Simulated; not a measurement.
We look at the energy of configuration A over configuration B. The value is E(A) − E(B).

Cell A: a slab of composition C76H26Cl4Hf, 107 atoms, square cell of 9.60 Å (92.2 Å²), symmetry P1 within 0.02 Å, 11.5 Å thick under 17 Å of vacuum, in-plane vectors held at the given values, so it may be strained; planes from bottom to top: C28H7 | C48H18Cl | Hf | H | Cl3, its two faces unlike (dipole correction applied); a model cell; spin state with PBE: net moment 1.5 μB a cell, k-point mesh 3×3×1.
```
CELL_PARAMETERS angstrom
      9.60000     0.00000     0.00000
      0.00000     9.60000     0.00000
      0.00000     0.00000    28.05656
ATOMIC_POSITIONS crystal
  C  0.45990 0.73703 0.51578
  C  0.78638 0.13572 0.48583
  H  0.34233 0.49809 0.50320
  C  0.05216 0.54253 0.36943
  C  0.55470 0.11853 0.31860
  H  0.69424 0.76237 0.58250
  C  0.25504 0.05507 0.29928
  C  0.99467 0.24731 0.42603
  C  0.35658 0.73029 0.55829
  H  0.11435 0.26743 0.48881
  C  0.60051 0.86914 0.33068
  C  0.11881 0.00913 0.29697
  C  0.32932 0.86251 0.57571
  C  0.35581 0.34758 0.56137
  C  0.82019 0.60069 0.40683
  C  0.37354 0.73336 0.46767
  C  0.19381 0.31492 0.31644
  H  0.32016 0.60854 0.62000
  C  0.35306 0.48094 0.46569
  C  0.31264 0.62278 0.38915
  H  0.58696 0.14927 0.28182
  H  0.41862 0.58933 0.28369
  C  0.76083 0.16491 0.43738
  H  0.05632 0.79671 0.56469
  C  0.42570 0.22891 0.48514
  C  0.82304 0.95106 0.57246
  C  0.70511 0.09694 0.33991
  C  0.91953 0.17300 0.50714
  C  0.01182 0.24015 0.47489
  H  0.32771 0.84597 0.29063
  C  0.50244 0.47250 0.34176
  C  0.41019 0.47665 0.56579
  C  0.97722 0.44076 0.33982
  C  0.24326 0.06970 0.41982
  C  0.98094 0.03851 0.31026
  H  0.18812 0.51579 0.28552
  C  0.73793 0.95443 0.33099
  C  0.34123 0.00043 0.44688
  H  0.25247 0.32957 0.57688
  C  0.41126 0.22964 0.53426
  H  0.66177 0.12970 0.42292
  C  0.45518 0.33285 0.36324
  C  0.45529 0.08072 0.46685
  C  0.49979 0.96988 0.31566
  C  0.45574 0.11130 0.56721
  C  0.80368 0.75226 0.51674
  H  0.22901 0.82780 0.42513
  C  0.95163 0.18230 0.32549
  C  0.55314 0.50799 0.54919
  C  0.25328 0.20946 0.40631
  C  0.38372 0.30034 0.40409
  C  0.71199 0.65358 0.49420
  C  0.75293 0.54997 0.36347
  C  0.54628 0.72514 0.34858
  C  0.61201 0.14533 0.57775
  H  0.77814 0.40445 0.30637
  C  0.07523 0.89962 0.58014
  C  0.95844 0.99756 0.57364
  C  0.39833 0.50479 0.30868
  C  0.20286 0.55287 0.36200
  C  0.24721 0.46992 0.31546
  C  0.43233 0.22001 0.32839
  H  0.14612 0.01667 0.41090
  C  0.96797 0.60665 0.40591
  H  0.62540 0.55471 0.43664
  C  0.88050 0.92809 0.31847
  C  0.40757 0.72950 0.36490
  C  0.67238 0.27848 0.58684
  H  0.22291 0.03233 0.61144
  C  0.43206 0.95755 0.55535
  H  0.14989 0.39589 0.40378
  C  0.20556 0.93051 0.59503
  C  0.31633 0.85345 0.44853
  H  0.20820 0.56665 0.57256
  H  0.40535 0.13191 0.60181
  H  0.88489 0.79952 0.49467
  H  0.91577 0.82220 0.31147
  C  0.68277 0.05768 0.50974
  C  0.98582 0.12698 0.54960
  C  0.36184 0.95079 0.29976
  C  0.13130 0.28486 0.40477
  C  0.50343 0.88997 0.52030
  C  0.29528 0.20034 0.31250
  C  0.57670 0.62436 0.52096
  H  0.35873 0.83152 0.36318
  H  0.09056 0.16929 0.55388
  C  0.55992 0.00308 0.48900
  C  0.04651 0.30639 0.32484
  H  0.02306 0.65334 0.43600
  C  0.39348 0.34828 0.45339
  C  0.72116 0.60779 0.44735
  H  0.75892 0.47826 0.57427
  C  0.85824 0.21476 0.40512
  C  0.60720 0.58007 0.35158
  C  0.82899 0.18543 0.35479
  C  0.33780 0.60880 0.44018
  C  0.31624 0.59577 0.58099
  C  0.70698 0.04243 0.56116
  C  0.77662 0.80799 0.56060
  C  0.83251 0.46060 0.33459
  C  0.66225 0.41462 0.56929
  Hf 0.80006 0.35572 0.64316
  Cl 0.01512 0.45879 0.62205
  Cl 0.66640 0.50924 0.68876
  Cl 0.84725 0.16285 0.69014
  H  0.17762 0.32418 0.66730
  Cl 0.27575 0.24795 0.68580
```

Cell B: a slab of composition C76H26Cl4Hf, 107 atoms, square cell of 9.60 Å (92.2 Å²), symmetry P1 within 0.02 Å, 14.5 Å thick under 15 Å of vacuum, in-plane vectors held at the given values, so it may be strained; planes from bottom to top: C28H7 | C48H19 | Cl × 2 | HfCl | Cl, its two faces unlike (dipole correction applied); a model cell; spin state with PBE: net moment 1.4 μB a cell, k-point mesh 3×3×1.
```xyz
107
Lattice="9.6000 0.0000 0.0000 0.0000 9.6000 0.0000 0.0000 0.0000 29.6171" Properties=species:S:1:pos:R:3 pbc="T T T"
C      4.5233     7.0186    14.4627
C      7.6716     1.2183    13.5925
H      3.3924     4.7053    14.1051
C      0.6085     5.1397    10.3509
C      5.4301     1.0693     8.9085
H      6.8026     7.2957    16.3036
C      2.5548     0.4636     8.3697
C      0.0605     2.2982    11.8990
C      3.5298     6.9595    15.6555
H      1.2158     2.5012    13.6525
C      5.8701     8.2743     9.2495
C      1.2460     0.0268     8.2945
C      3.3038     8.2232    16.1672
C      3.5105     3.3029    15.7069
C      7.9790     5.7008    11.3961
C      3.6975     6.9701    13.1114
C      1.9697     2.9580     8.8610
H      3.0365     5.7964    17.3500
C      3.4972     4.5431    13.0525
C      3.1134     5.9085    10.9061
H      5.7309     1.3619     7.8735
H      4.1274     5.5864     7.9390
C      7.4221     1.4904    12.2334
H      0.7136     7.6185    15.7928
C      4.1851     2.1189    13.6034
C      8.0565     9.0929    16.0139
C      6.8733     0.8621     9.5000
C      8.9540     1.5890    14.1792
C      0.2306     2.2347    13.2682
H      3.2449     8.0527     8.1379
C      4.9317     4.4682     9.5726
C      4.0426     4.5392    15.8945
C      9.4904     4.1680     9.5137
C      2.4523     0.5941    11.7575
C      9.5217     0.3068     8.6659
H      1.9126     4.8875     7.9991
C      7.1892     9.0946     9.2520
C      3.3942    -0.0686    12.5192
H      2.4697     3.1687    16.0329
C      4.0672     2.1332    14.9857
H      6.4681     1.1543    11.8333
C      4.4799     3.1257    10.1739
C      4.4831     0.7059    13.0865
H      5.3427     3.0263    17.3733
C      4.9017     9.2413     8.8309
C      4.5227     1.0081    15.9131
C      7.8396     7.1659    14.4643
H      2.3101     7.8767    11.9168
C      9.2387     1.6872     9.0913
C      5.4332     4.8438    15.4356
C      2.5490     1.9303    11.3700
C      3.7971     2.8073    11.3204
C      6.9418     6.2199    13.8449
C      7.3364     5.2136    10.1800
C      5.3514     6.8929     9.7574
C      6.0933     1.3447    16.2595
H      7.5801     3.8265     8.5707
C      0.8781     8.5964    16.2554
C      9.3585     9.5322    16.0578
C      3.9321     4.7771     8.6426
C      2.0580     5.2392    10.1454
C      2.4818     4.4457     8.8371
C      4.2586     2.0453     9.1908
H      1.5180     0.0851    11.5136
C      9.3980     5.7551    11.3728
H      6.1025     5.2732    12.2312
C      8.5594     8.8451     8.8999
C      4.0232     6.9343    10.2233
C      6.0956     2.7602    16.6281
H      2.2822     0.2528    17.1816
C      4.2930     9.1331    15.5902
H      1.5573     3.7192    11.2798
C      2.1180     8.8794    16.7109
C      3.1505     8.1229    12.5709
H      2.0711     5.3725    15.9524
H      4.0532     1.2052    16.8908
H      8.6141     7.6056    13.8281
H      8.8998     7.8289     8.7036
C      6.6693     0.4974    14.2939
C      9.6118     1.1608    15.3662
C      3.5762     9.0594     8.3886
C      1.3743     2.6532    11.3011
C      4.9447     8.4841    14.5892
C      2.9432     1.8580     8.7426
C      5.6506     5.9448    14.6129
H      3.5550     7.9145    10.1792
H      1.0174     1.5735    15.4673
C      5.4896    -0.0297    13.7201
C      0.5529     2.8764     9.0909
H      0.3263     6.2054    12.2163
C      3.8765     3.2666    12.7067
C      7.0234     5.7801    12.5320
H      7.1178     3.5264    14.9036
C      8.3493     1.9805    11.3240
C      5.9359     5.5000     9.8448
C      8.0612     1.7122     9.9129
C      3.3559     5.7744    12.3402
C      3.0911     5.6669    16.2548
C      6.9619     0.4073    15.7296
C      7.5968     7.7220    15.6868
C      8.1016     4.3606     9.3662
C      6.3605     3.7155    15.6671
Hf     4.1647     5.4810    20.1502
Cl     5.9843     6.0127    18.8337
Cl     4.8395     5.3364    22.3555
Cl     3.2932     3.4349    19.4899
Cl     2.5575     7.1290    19.9512
```

Computed with an electronic-structure code (plane waves, PAW), its PAW set soft_1, cutoff 420 eV. The structures are at rest with PBE+D3(BJ), within the held lattices; other levels are single points on them. Neutral cells; Fermi-Dirac smearing of at most 0.05 eV in the solids, energies taken to zero width. The lattices are those relaxed with PBE+D3(BJ) or held as stated, so at other levels the solids can be strained, which adds to the spread. Larger cells are relaxed from a start prepared with the learned potential CHGNet, on a coarser mesh till forces fall under 0.03 eV/Å, which some starts already meet. A dispersion term (D3(BJ), or D4 for r2SCAN) was computed beside these levels and is taken off wherever the name lacks it. No zero-point or thermal terms. The structures are the rest points that the relaxations reached, not proven lowest. The runs are scalar-relativistic, without spin-orbit coupling. No search over spin orders was made beyond those shown. No correction for cell size.

Problem. What is the computed value (PBE)?

Solution. 1.34 eV for A less B, so B lies lower.

Problem. List the value at the remaining levels and say how far they part.

Solution. 
| Method | value (eV) | less PBE |
|---|---|---|
| PBE+D3(BJ) | 1.13 | -0.21 |

The levels shown span 0.21 eV, from PBE+D3(BJ) (1.13) to PBE (1.34).

The program is a first-principles code.
